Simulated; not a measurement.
# AlCo with two functionals, 7 layers

Base system: AlCo in the CsCl type structure (space group Pm-3m, No. 221; a = 2.852 Å; non-magnetic). Axes: x, y, z lie along the cube axes.

(Cell as relaxed with PBE.)

Levels (PAW): PBE (420 eV, no spin-orbit coupling); r2SCAN (500 eV, scalar-relativistic without spin-orbit coupling).

Each level relaxes its own structure.

```json
[
 {"base": "volume per atom", "PBE": "11.60 Å³", "r2SCAN": "11.26 Å³"},
 {"base": "lattice parameter a", "PBE": "2.852 Å", "r2SCAN": "2.824 Å"},
 {"base": "band gap", "PBE": "zero", "r2SCAN": "zero"},
 {"base": "largest site moment", "PBE": "0.00 μB", "r2SCAN": "0.13 μB"}
]
```

One thing is altered: a free-standing slab of 7 layers (14 atoms, 2 a layer) is cut normal to [110], with 15 Å of vacuum and the in-plane cell held at bulk.

```json
[
 {"quantity": "excess energy per area of both faces (slab less bulk energy over the cell's area: twice a surface energy) (uncertain by up to 0.2 J/m²)", "PBE": "4.3 J/m²", "r2SCAN": "4.6 J/m²"},
 {"quantity": "shortest interatomic distance", "PBE": "2.396 Å", "r2SCAN": "2.416 Å"},
 {"quantity": "band gap", "PBE": "zero", "r2SCAN": "zero"}
]
```

PBE's excess energy per area of both faces lies 0.3 J/m² below r2SCAN's; PBE's shortest interatomic distance lies 0.020 Å below r2SCAN's (0.8 %); the two agree on the band gap. Neither level is exact; r2SCAN is the comparison here, not a measurement.

Other magnetic orders, which the real material may have, were not ruled out. The excess energy carries the mismatch between the slab's and the bulk's meshes. Whether these cells are dynamically stable was not tested. With r2SCAN the bulk keeps only a small moment, but the slab's outermost Co atoms carry about 1.2 μB each. The PBE slab was run without spin, so the differences between the two slabs mix the functional's effect with that of surface magnetism. Spin-polarised in the final run: r2SCAN 7 layers and r2SCAN base; the other runs are not.
